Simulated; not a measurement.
Start of a relaxation of (ZnTe)4/(HgSe)5 zinc blende (111) superlattice on GaSb:

```
CELL_PARAMETERS angstrom
      4.39486     0.00000     0.00000
     -2.19743     3.80606     0.00000
      0.00000     0.00000    32.41838
ATOMIC_POSITIONS crystal
  Zn 0.00000 0.00000 0.00000
  Te 0.00000 0.00000 0.08207
  Zn 0.33333 0.66667 0.10943
  Te 0.33333 0.66667 0.19150
  Zn 0.66667 0.33333 0.21886
  Te 0.66667 0.33333 0.30094
  Zn 0.00000 0.00000 0.32829
  Te 0.00000 0.00000 0.41037
  Hg 0.33333 0.66667 0.43810
  Se 0.33333 0.66667 0.52244
  Hg 0.66667 0.33333 0.55056
  Se 0.66667 0.33333 0.63490
  Hg 0.00000 0.00000 0.66301
  Se 0.00000 0.00000 0.74735
  Hg 0.33333 0.66667 0.77547
  Se 0.33333 0.66667 0.85981
  Hg 0.66667 0.33333 0.88792
  Se 0.66667 0.33333 0.97226
```

Level of theory: PBE (plane waves to 420 eV, PAW). No spin–orbit coupling. Its k-point mesh 9×9×1, Fermi–Dirac width 0.01 eV.

Held fixed: cell quantities a, b, angles; free forces relaxed under 0.02 eV/Å.

Question: What does it relax into, and how much energy is released?

Answer: The energy falls by 0.217 eV, and the end has space group P3m1, which the start had and the run cannot lower.

```
CELL_PARAMETERS angstrom
      4.39486     0.00000     0.00000
     -2.19743     3.80606     0.00000
      0.00000     0.00000    32.43812
ATOMIC_POSITIONS crystal
  Zn 0.00000 0.00000 0.99530
  Te 0.00000 0.00000 0.07808
  Zn 0.33333 0.66667 0.10501
  Te 0.33333 0.66667 0.18753
  Zn 0.66667 0.33333 0.21463
  Te 0.66667 0.33333 0.29718
  Zn 0.00000 0.00000 0.32419
  Te 0.00000 0.00000 0.40641
  Hg 0.33333 0.66667 0.44349
  Se 0.33333 0.66667 0.52575
  Hg 0.66667 0.33333 0.55467
  Se 0.66667 0.33333 0.63784
  Hg 0.00000 0.00000 0.66669
  Se 0.00000 0.00000 0.74992
  Hg 0.33333 0.66667 0.77870
  Se 0.33333 0.66667 0.86198
  Hg 0.66667 0.33333 0.89111
  Se 0.66667 0.33333 0.97483
```
